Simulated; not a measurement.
Start of a relaxation of (BeSe)16/(ZnS)2 zinc blende (110) superlattice on BeSe:

```xyz
36
Lattice="3.6615 0.0000 0.0000 0.0000 5.1780 0.0000 0.0000 0.0000 33.2781" Properties=species:S:1:pos:R:3 pbc="T T T"
Be     0.0000     0.0000     0.0000
Se     1.8308     1.2945     0.0000
Be     1.8308     2.5890     1.8308
Se     0.0000     3.8835     1.8308
Be     0.0000     0.0000     3.6615
Se     1.8308     1.2945     3.6615
Be     1.8308     2.5890     5.4923
Se     0.0000     3.8835     5.4923
Be     0.0000     0.0000     7.3230
Se     1.8308     1.2945     7.3230
Be     1.8308     2.5890     9.1538
Se     0.0000     3.8835     9.1538
Be     0.0000     0.0000    10.9846
Se     1.8308     1.2945    10.9846
Be     1.8308     2.5890    12.8153
Se     0.0000     3.8835    12.8153
Be     0.0000     0.0000    14.6461
Se     1.8308     1.2945    14.6461
Be     1.8308     2.5890    16.4768
Se     0.0000     3.8835    16.4768
Be     0.0000     0.0000    18.3076
Se     1.8308     1.2945    18.3076
Be     1.8308     2.5890    20.1383
Se     0.0000     3.8835    20.1383
Be     0.0000     0.0000    21.9691
Se     1.8308     1.2945    21.9691
Be     1.8308     2.5890    23.7999
Se     0.0000     3.8835    23.7999
Be     0.0000     0.0000    25.6306
Se     1.8308     1.2945    25.6306
Be     1.8308     2.5890    27.4614
Se     0.0000     3.8835    27.4614
Zn     0.0000     0.0000    29.3733
S      1.8308     1.2945    29.3733
Zn     1.8308     2.5890    31.3662
S      0.0000     3.8835    31.3662
```

Method: PBE (plane waves to 420 eV, PAW). Scalar-relativistic, without spin–orbit coupling. Its k-point mesh 7×5×1, Fermi–Dirac width 0.01 eV.

Held fixed: cell quantities a, b, angles; free forces relaxed under 0.02 eV/Å.

Task: What does it relax into, and how much energy is released?

Result: The energy falls by 0.521 eV, and the end has space group Pmn2_1, which the start had and the run cannot lower.

```xyz
36
Lattice="3.6615 0.0000 0.0000 0.0000 5.1780 0.0000 0.0000 0.0000 33.2307" Properties=species:S:1:pos:R:3 pbc="T T T"
Be     0.0000    -0.0093    -0.0402
Se     1.8308     1.2615     0.0271
Be     1.8308     2.5736     1.8291
Se     0.0000     3.8614     1.7996
Be     0.0000    -0.0213     3.6363
Se     1.8308     1.2727     3.6506
Be     1.8308     2.5677     5.4779
Se     0.0000     3.8621     5.4704
Be     0.0000    -0.0217     7.3027
Se     1.8308     1.2726     7.3063
Be     1.8308     2.5671     9.1360
Se     0.0000     3.8614     9.1340
Be     0.0000    -0.0221    10.9649
Se     1.8308     1.2723    10.9660
Be     1.8308     2.5668    12.7963
Se     0.0000     3.8612    12.7955
Be     0.0000    -0.0221    14.6260
Se     1.8308     1.2722    14.6267
Be     1.8308     2.5669    16.4573
Se     0.0000     3.8613    16.4562
Be     0.0000    -0.0219    18.2862
Se     1.8308     1.2725    18.2882
Be     1.8308     2.5672    20.1195
Se     0.0000     3.8616    20.1159
Be     0.0000    -0.0213    21.9444
Se     1.8308     1.2731    21.9518
Be     1.8308     2.5677    23.7860
Se     0.0000     3.8617    23.7716
Be     0.0000    -0.0154    25.5932
Se     1.8308     1.2724    25.6227
Be     1.8308     2.5797    27.4624
Se     0.0000     3.8505    27.3951
Zn     0.0000     0.1140    29.3715
S      1.8308     1.5222    29.2653
Zn     1.8308     2.7030    31.2814
S      0.0000     4.1111    31.3876
```
